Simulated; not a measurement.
CdGa2Se4: response to strain

Consider CdGa2Se4 (space group I-4, No. 82).

```xyz
7
Lattice="-2.9341 2.9341 5.4894 2.9341 -2.9341 5.4894 2.9341 2.9341 -5.4894" Properties=species:S:1:pos:R:3 pbc="T T T"
Se     1.5989     1.5355     1.5133
Se     1.5355     4.2692    -1.5133
Se     1.3351     1.3986     7.0027
Se     1.3986    -1.3351     3.9761
Ga     0.0000     2.9341     2.7447
Ga     0.0000     0.0000     5.4894
Cd     0.0000     0.0000     0.0000
```

Cartesian axes are those of the cell as printed.

Strains are applied to the cell and any free atomic positions relax; under biaxial strain the out-of-plane vector relaxes too.

The values are results of DFT with PBE, PAW potentials and a 420 eV plane-wave cutoff, scalar-relativistic without spin-orbit coupling, not measurements.

```json
[
 {"biaxial strain, plane normal [001], relaxed out of plane (%)": "-3", "out-of-plane strain (%)": "3.15"},
 {"biaxial strain, plane normal [001], relaxed out of plane (%)": "-2.25", "out-of-plane strain (%)": "?"},
 {"biaxial strain, plane normal [001], relaxed out of plane (%)": "-1.5", "out-of-plane strain (%)": "1.60"},
 {"biaxial strain, plane normal [001], relaxed out of plane (%)": "-0.75", "out-of-plane strain (%)": "0.81"},
 {"biaxial strain, plane normal [001], relaxed out of plane (%)": "0", "out-of-plane strain (%)": "0.00"}
]
```

Problem. Fit ε⊥ = −νε + γε² (strains in %) to the rows shown and predict the withheld row.

Solution. Least squares on the printed values gives ν = 1.09 (the biaxial Poisson response) and γ = -0.012 (largest residual 0.00 %); this predicts 2.38 %, and the run gives 2.38 %, in agreement.

No phonon test of stability was made.
